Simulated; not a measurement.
**A computed series for ScCuO2: response to strain**

The reference is ScCuO₂ (space group P6_3/mmc, No. 194).

```xyz
8
Lattice="3.2029 0.0000 0.0000 -1.6014 2.7738 0.0000 0.0000 0.0000 11.2843" Properties=species:S:1:pos:R:3 pbc="T T T"
Cu     0.0000     1.8492     2.8211
Cu     1.6014     0.9246     8.4633
Sc     0.0000     0.0000     0.0000
Sc     0.0000     0.0000     5.6422
O      0.0000     1.8492     1.0096
O      1.6014     0.9246     6.6518
O      0.0000     1.8492     4.6325
O      1.6014     0.9246    10.2747
```

Strains are applied to the cell and any free atomic positions relax.

The values are results of PBEsol/PAW, scalar-relativistic without spin-orbit coupling, not measurements.

Notes on the quantities. energy relative to the base: free energy F.

```
variant                   shortest interatomic distance  band gap  width of the top valence band  energy relative to the base
------------------------  -----------------------------  --------  -----------------------------  ---------------------------
base                                         3.423 bohr   2.33 eV                        0.60 eV                   0 meV/atom
isotropic strain +0.75 %                     3.450 bohr   2.33 eV                        0.58 eV                +3.0 meV/atom
isotropic strain +1.50 %                     3.477 bohr   2.33 eV                        0.56 eV                 +12 meV/atom
isotropic strain +2.25 %                     3.504 bohr   2.32 eV                        0.54 eV                 +26 meV/atom
isotropic strain +3.00 %                     3.531 bohr   2.29 eV                        0.53 eV                 +45 meV/atom
```

Stability against distortions was not tested. No Hubbard U is applied. All final runs are without spin polarisation.
